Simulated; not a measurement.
Consider the following.

```yaml
crystal:
  lattice:
    - [4.41242, 0.00000, 0.00000]
    - [0.00000, 4.41242, 0.00000]
    - [0.00000, 0.00000, 2.87651]
  atoms:
    - { symbol: Ge, position: [0.50000, 0.50000, 0.50000] }
    - { symbol: Ge, position: [0.00000, 0.00000, 0.00000] }
    - { symbol: O, position: [0.30577, 0.30577, 0.00000] }
    - { symbol: O, position: [0.69423, 0.69423, 0.00000] }
    - { symbol: O, position: [0.19423, 0.80577, 0.50000] }
    - { symbol: O, position: [0.80577, 0.19423, 0.50000] }
```

Space group of this cell: P4_2/mnm, rutile. The cell is taken as given; by r2SCAN its mean pressure is -1.0 GPa.

The numbers are results of r2SCAN (plane waves, PAW), not measurements.

The current runs along the normal of the first two printed vectors; no spin-orbit coupling. Scaled by the factor s: both lengths across the current (ions clamped). Meshes 8×8×10 and 8×8 across the current in all rows.

```json
[
 {"s": "0.98", "mean pressure (GPa)": "9.9", "slowest mid-gap decay constant κ (1/Å)": "0.254"},
 {"s": "1.00", "mean pressure (GPa)": "-1.0", "slowest mid-gap decay constant κ (1/Å)": "0.226"},
 {"s": "1.02", "mean pressure (GPa)": "-9.8", "slowest mid-gap decay constant κ (1/Å)": "?"}
]
```

Q: Take the slope of the slowest mid-gap decay constant κ against ln s from the two given rows, extrapolate to s = 1.02, and say what the run there gives.

A: Slope = (0.254 − 0.226) / ln 0.98 = -1.39 1/Å. The line gives 0.226 + (-1.39) × ln 1.02 = 0.198 1/Å. The run gives 0.198 1/Å, on the line to within the rounding of the rows.
